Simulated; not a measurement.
Cubic perovskite PbTiO3 (cubic high-temperature phase), treated with PBE+SOC (PAW).

Numerical settings: plane-wave cutoff 520 eV, 8×8×8 k mesh, Fermi–Dirac smearing 0.01 eV, PAW data made under PBE.

Computed at the level's own relaxed cell.

Problem. Give the computed Γ–Γ gap, smallest direct gap on the k points sampled, pressure derivative B′ of the bulk modulus, bulk modulus and lattice parameter a.

Solution. 
- Γ–Γ gap = 2.56 eV
- smallest direct gap on the k points sampled = 1.64 eV
- pressure derivative B′ of the bulk modulus = 4.5
- bulk modulus = 173 GPa
- lattice parameter a = 3.966 Å

Measured, for comparison: lattice constant a 3.93 Å (0 K, cubic phase extrapolated to 0 K; as tabulated in Bilc et al. (2008), arXiv:0805.0753). Computed (rounded) less measured: lattice constant a +0.9 %.

Note: the relaxation could not lower the start's symmetry, so the cell can be a saddle point above a distorted one.

Static lattice: no zero-point or thermal effects.

Computing time: about 6 core-minutes (a rough figure).
